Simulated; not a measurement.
The parent structure is Ca (space group I4/mmm, No. 139; a = 4.330 Å, c = 4.319 Å; a cell from a computed database, its experimental status unchecked; relaxed with 0.1 eV smearing). Axes: x, y, z lie along a, b, c of the conventional cell.

Method: PBEsol, without spin-orbit coupling.

Strains are applied to the cell and any free atomic positions relax; under biaxial strain the out-of-plane vector relaxes too.

One change was made to it. Results:

The pressure (mean of the normal stresses, compression positive) hardly moves (from 0.0 GPa in the parent to -0.1 GPa); the volume per atom goes up by 0.181 Å³ to 40.68 Å³; the energy falls by 0.5 meV/atom.

### Question
What was done to the base?
A) tensor shear ε_yz = +3.25 %
B) uniaxial strain ε_zz = −3.32 %
C) uniaxial strain ε_yy = +5.77 %
D) biaxial strain +1.05 %, plane normal [001], relaxed out of plane
E) biaxial strain −2.76 %, plane normal [001], relaxed out of plane

### Answer
E, biaxial strain −2.76 %, plane normal [001], relaxed out of plane. For comparison, the volume per atom in the other runs: uniaxial strain ε_yy = +5.77 % gives 42.83 Å³; biaxial strain +1.05 %, plane normal [001], relaxed out of plane gives 40.58 Å³; tensor shear ε_yz = +3.25 % gives 40.45 Å³; uniaxial strain ε_zz = −3.32 % gives 39.15 Å³.

The parent is nearly body-centred cubic, and since this strain lowers its energy, it is not the lowest-energy structure on this tetragonal path. Shrinking the cell in the plane while it grows along c leads towards face-centred cubic, the structure that Ca has at room temperature and ambient pressure.
